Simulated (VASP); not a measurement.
## AlN: transverse stress against strain

AlN (zinc blende, F-43m, 10.415 Å³/atom and stress up to 0.02 GPa in the relaxed cell, cube axes along x, y and z) under a strain ε along a cube axis (axis z), the other axes held. r2SCAN in VASP (plane waves, PAW), 600 eV, 12×12×12 Γ-centred mesh, Gaussian smearing 0.05 eV; ions are relaxed, or left where forces stay under 0.02 eV/Å, within the symmetry of each cell. Stress is positive for a compressed cell.

Here s stands for strain and y for stress xx.

```csv
strain (%),stress xx (GPa)
-3.00,?
-1.50,2.57
-1.00,1.67
-0.50,0.81
0.00,-0.02
0.50,-0.82
1.00,-1.59
1.50,-2.34
```

The 7 complete rows are fitted with a straight line, y against s. Means: s 0, y 0.040. About the means, the sum of products is -11.440 and the sum of squares of s is 7.0000; the slope is their ratio. Least squares gives y = 0.040 - 1.6343·s. Residuals (row less fit): 0.079, -0.004, -0.047, -0.060, -0.043, 0.004, 0.071; standard error 0.062 (degrees of freedom: 5). The slope gives the elastic constant C12 = 163 ± 2 GPa (± standard error of the fit, which holds the terms cut off).

Task: Predict the withheld y at s = -3.00 from the fit, and compare with the calculation.

Result: y = 0.040 - 1.6343 × (-3.0) = 4.943 GPa. The calculation gives 5.45 GPa, 0.507 GPa above the prediction (6.5 % of the range of y in the table). The row lies outside the fitted rows, so this is an extrapolation. From the scatter of the fitted rows alone, a prediction at this place has a standard error of 0.096 GPa, so the miss is 5.3 times that.

A polynomial of degree 2 through the 12 other runs of the series gives 5.43 there, so most of the miss is curvature that the fit leaves out. AlN is here a metastable form; wurtzite is the usual one. Rows are the converged runs of the series near zero and its far end, less any whose ions stayed unrelaxed beside relaxed ones; series whose fitted rows scatter by over a few per cent of the range, as at a crossing or softening among them, aren't shown in this form. Most that stay on the fit to the last digits aren't either.
